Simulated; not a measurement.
How far to go with the k-point mesh at a smearing width of 0.02 eV: CdPd (P4mm, 2 atoms in the cell)

```
CELL_PARAMETERS angstrom
      3.02815     0.00000     0.00000
      0.00000     3.02815     0.00000
      0.00000     0.00000     3.68241
ATOMIC_POSITIONS crystal
  Cd 0.00000 0.00000 0.01358
  Pd 0.50000 0.50000 0.50000
```

Computed with LDA (PW92), default PAW files made with PBE (plane waves).

Base settings: basis.ecutwfc = 420 eV; kpoints.mp_grid.grid = 11 11 9; hamiltonian.xc = lda; hamiltonian.pseudopotentials = {kind: paw} (the program's default PAW files); scf.occupations.method = fermi_dirac; scf.occupations.width = 0.1 eV.

In this ladder: scf.occupations.width = 0.02 eV.

Only quantities that move along the ladder and can be compared are tabulated.

The count of work is k-points × plane waves × bands × iterations; it is no time. 

The starting cell comes from a database of computed structures (which also holds hypothetical and non-ambient phases and stackings), without a prior relaxation at this level. Its lattice was rescaled by up to half a per cent. One atom was moved a little off its site on purpose. Spin polarisation is off. In the base run, with a pressure of about -8 GPa the cell is away from its equilibrium volume at this level. The program's pressure includes its estimate of the finite-basis (Pulay) stress.

Steps (kpoints.mp_grid.grid): 4 4 3; 5 5 4; 6 6 5; 7 7 6; 8 8 7; 10 10 8; 12 12 10; 14 14 12; 17 17 14; 21 21 17; 26 26 21.

Question: What is the coarsest kpoints.mp_grid.grid that holds the free energy within 1 meV/atom of the last step, with all finer ones?

Answer: 21 21 17; the step before is off by 1.1 meV/atom.

Question: What is the coarsest kpoints.mp_grid.grid that holds the forces within 0.01 eV/Å of the last step, with all finer ones?

Answer: 5 5 4, at 0.013 of the last step's count of work; the step before is off by 0.011 eV/Å.

Question: What is the state of the pressure at the end of the ladder?

Answer: It still moves by 0.03 GPa over the last two steps. Along the ladder it goes up and down with the mesh, so this is scatter from the k-point sampling rather than a steady drift, and the last step is no reference for finer differences.

```tsv
kpoints.mp_grid.grid	free energy less the last step's (meV/atom)	pressure (GPa)	largest difference of a force vector from the last step's (eV/Å)	count of work / last
4 4 3	53.49	-8.00	0.011	0.0089
5 5 4	-12.60	-7.86	0.005	0.013
6 6 5	7.69	-7.79	0.000	0.026
7 7 6	1.71	-7.67	0.004	0.030
8 8 7	7.49	-7.71	0.005	0.045
10 10 8	-2.27	-7.68	0.003	0.078
12 12 10	-1.33	-7.76	0.002	0.12
14 14 12	-0.38	-7.76	0.001	0.22
17 17 14	-1.15	-7.71	0.000	0.31
21 21 17	-0.05	-7.71	0.002	0.51
26 26 21	0.00	-7.68	0.000	1.0
```

Keys are those of the program.
